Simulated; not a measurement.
Consider CdS in the wurtzite structure (space group P6_3mc, No. 186; a = 4.196 Å, c = 6.830 Å).

Level of theory: PBE (PAW; 420 eV plane waves; spin-orbit coupling left out).

Carriers are added at fixed cell with a uniform background; the Fermi–Dirac width is that of 300 K.

One change was made to it. Results:

The Fermi level relative to the doped band's edge (positive inside the band; to 0.05 eV) is +0.15 eV; the gap between the host's bands goes up by 0.05 eV, from 1.11 eV to 1.16 eV; the gap character stays direct at Γ.

### Question
What was done to the base?
(A) electrons 1.5×10^21 cm⁻³
(B) holes 1.0×10^22 cm⁻³
(C) holes 1.0×10^21 cm⁻³
(D) electrons 1.0×10^22 cm⁻³

### Answer
C, holes 1.0×10^21 cm⁻³. For comparison, the Fermi level from band edge in the other runs: holes 1.0×10^22 cm⁻³ gives +0.55 eV; electrons 1.0×10^22 cm⁻³ gives +2.40 eV; electrons 1.5×10^21 cm⁻³ gives +1.55 eV.

Carriers are added with a uniform compensating background; total energy and stress of such cells depend on the potential's zero and are not compared; many-body gap narrowing is missing at this level. No phonon test of stability was made.
